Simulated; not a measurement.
**Unnamed-code run on KZnF₃ (P4mm, 5 atoms in the cell): self-consistent single point**

Level of theory: PBE (plane waves, PAW; the unnamed code).

Input as run:

Unnamed-code input:
```yaml
# KZnF3
crystal:
  lattice:
    - [4.06215000, 0.00000000, 0.00000000]
    - [0.00000000, 4.06215000, 0.00000000]
    - [0.00000000, 0.00000000, 4.06215000]
  atoms:
    - { symbol: K, position: [0.00000000, 0.00000000, 0.01230900] }
    - { symbol: Zn, position: [0.50000000, 0.50000000, 0.50000000] }
    - { symbol: F, position: [0.50000000, 0.00000000, 0.50000000] }
    - { symbol: F, position: [0.00000000, 0.50000000, 0.50000000] }
    - { symbol: F, position: [0.50000000, 0.50000000, 0.00000000] }
basis:
  ecutwfc: 420.0
kpoints:
  mp_grid:
    grid: [6, 6, 6]
hamiltonian:
  xc: pbe
  pseudopotentials:
    kind: paw
scf:
  occupations:
    method: fermi_dirac
    width: 0.01
output:
  forces: true
  eigenvalues: true
  stress: true
```

Log, with long lists cut:

```
WARN dft: RAYON_NUM_THREADS=1 ignored (pool sized by the plan → 1); use --threads N
Pseudopotentials: kind: paw
Pseudopotential: K, paw, valence charge 9
Pseudopotential: Zn, paw, valence charge 12
Pseudopotential: F, paw, valence charge 7
Crystal: 5 atoms, lattice volume = 67.030 Å³
Basis set: ecut = 420 eV, 1357 PW (Γ), exchange–correlation on 60×60×60 points (8 copies of the dense FFT grid, shifted against one another)
Bands: 26, of which v1, the nominal top of the filled ones, is band 21 counted from 1 (20 counted from 0)
Symmetry: 8 space group operations
Space group: P4mm (ITA 99), of the structure as read, at distance tolerance 4.1e-5 Å
k-points: 40 of 216 (time reversal used)
Initial density: superposition of atomic densities (neutral atoms: chi_scale 0, normalization atom), corrected by the library's trained network
Initial wavefunctions: pseudopotential atomic-orbital guess
Eigensolver: davidson
Functional: x = pbe(κ = 0.804, μ = 0.2195149727645171), c = pbe(β = 0.06672455060314922)
SCF iter   1: F=—  HF=-7286.270279 eV  |F-HF|=—  |Δ(HF+E_count)|=         —  Δρ=5.34e-4  dr2=9.99e-5  ethr=1.77e-3  ⟨swp⟩=6.7  Hψ=4990  notcnv=0
all-band conjugate gradients solve this SCF's bands
preconditioner: auto → Resta (q_TF=auto, 2.524 Å⁻¹)
SCF iter   2: F=—  HF=-7286.271073 eV  |F-HF|=—  |Δ(HF+E_count)|=   7.94e-4  Δρ=2.99e-4  dr2=4.38e-5  ethr=2.38e-7  ⟨swp⟩=2.6  Hψ=2521  notcnv=0  defer=31
SCF iter   3: F=—  HF=-7286.271211 eV  |F-HF|=—  |Δ(HF+E_count)|=   1.38e-4  Δρ=3.18e-4  dr2=3.88e-5  ethr=1.04e-7  ⟨swp⟩=2.0  Hψ=1960  notcnv=0  defer=31
SCF iter   4: F=—  HF=-7286.271201 eV  |F-HF|=—  |Δ(HF+E_count)|=   1.04e-5  Δρ=9.28e-5  dr2=4.02e-6  ethr=9.23e-8  ⟨swp⟩=2.0  Hψ=1479  notcnv=0  defer=31
SCF iter   5: F=—  HF=-7286.271202 eV  |F-HF|=—  |Δ(HF+E_count)|=   1.09e-6  Δρ=3.54e-5  dr2=6.22e-7  ethr=9.58e-9  ⟨swp⟩=2.0  Hψ=1789  notcnv=0  defer=31
SCF iter   6: F=—  HF=-7286.271201 eV  |F-HF|=—  |Δ(HF+E_count)|=   3.25e-7  Δρ=1.89e-5  dr2=1.18e-7  ethr=1.48e-9  ⟨swp⟩=2.0  Hψ=1560  notcnv=0  defer=31
SCF iter   7: F=-7286.271202 eV  HF=-7286.271202 eV  |F-HF|=2.95e-9  |Δ(HF+E_count)|=   1.41e-7  Δρ=5.08e-6  dr2=1.13e-8  ethr=2.38e-10  ⟨swp⟩=6.8  Hψ=3947  notcnv=0
SCF 1 converged in 7 iterations: F = -7286.271202 eV  dr2 = 1.13e-8
SCF converged after 7 iterations
Free energy (F): -7286.271202 eV
Harris-Foulkes:  -7286.271202 eV  (|F-HF|=2.95e-9)
Internal energy: -7286.271202 eV  (E = F + TS)
E sigma→0 (E₀):  -7286.271202 eV
Fermi energy:    6.016266 eV
--- Per-component energies (eV) ---
  E_band       = -153.050590
  E_kinetic    = 1006.589671
  E_local      = -4069.164233  (includes V_loc(G=0)·N_el)
  E_nonlocal   = 857.843662
  E_hartree    = 1607.390333
  E_xc         = -511.120846
  E_vxc        = -523.053583  (∫ρ·V_xc dr)
  E_paw        = -3220.877324  (= ΣΔE_a)
  E_vpaw       = -640.056603  (= ΣTr[D̂ρ^β])
  E_aug_tail   = 0.005930  (compensation charges beyond the density's cutoff)
  E_ewald      = -2956.938394
  E_smearing   = -0.000000  (= −TS)
  E_closure    = 0.000000  (closes the sum)
  Σ components = -7286.271202   (vs F -7286.271202, Δ=0.00e0)
--- Forces (eV/Å), atoms counted from 1 ---
  atom   1  K     -0.00000000     0.00000000    -0.09179463
  atom   2  Zn     0.00000000     0.00000000     0.05109644
  atom   3  F      0.00000000     0.00000000     0.01461351
  atom   4  F      0.00000000     0.00000000     0.01461351
  atom   5  F     -0.00000000     0.00000000     0.01145954
  max |Σ_I F_I| component: 1.16e-5 eV/Å
--- Stress (GPa, compression-positive) ---
        3.779926       0.000000      -0.000000
        0.000000       3.779926       0.000000
       -0.000000       0.000000       3.773853
  P = ⅓ Tr σ = 3.7779 GPa (37.779 kbar)
  The stress holds the Pulay correction. Without it, at fixed plane waves, as pw.x and ABINIT print it: P = 3.1791 GPa
--- Band table (eV; the first three rows and the last of 40) ---
  k-point 0: bands = ["-22.9315", "-17.4127", "-16.7991", "-16.7977", "-6.4169", "-6.4169", "-6.4161", "0.0449", "0.0449", "0.0454", "0.6702", "0.6705", "0.6705", "0.9999", "1.0000", "2.1062", "2.1068", "2.1068", "2.3080", "2.3083", "2.3083", [...]
  k-point 1: bands = ["-22.9263", "-17.3809", "-16.8272", "-16.7974", "-6.4161", "-6.4062", "-6.4062", "-0.4711", "0.0571", "0.0571", "0.5879", "0.5879", "0.6713", "1.0001", "1.3025", "2.0531", "2.1367", "2.1367", "2.2843", "2.3230", "2.3230", [...]
  k-point 2: bands = ["-22.9158", "-17.3053", "-16.8980", "-16.7941", "-6.4160", "-6.3845", "-6.3845", "-1.1021", "0.1053", "0.1053", "0.4085", "0.4085", "0.6733", "1.0005", "1.3698", "1.9488", "2.1478", "2.1478", "2.3910", "2.3910", "2.4069", [...]
  k-point 39: bands = ["-22.8848", "-16.9459", "-16.9459", "-16.9436", "-6.5717", "-6.5708", "-6.5708", "-2.0558", "-1.1302", "-1.1296", "-0.1778", "-0.1776", "-0.1776", "2.2251", "2.2254", "2.2254", "2.6734", "2.6753", "2.6753", "4.0829", "4.0837", [...]
```

The run converged in 7 iterations.

The starting cell has typed, rounded lattice constants, without a prior relaxation at this level. Its lattice was rescaled by up to half a per cent. One atom was moved a little off its site on purpose. With a pressure of about 4 GPa the cell is away from its equilibrium volume at this level. The unnamed code's pressure includes its estimate of the finite-basis (Pulay) stress. Without the estimate this run gives 3.18 GPa.
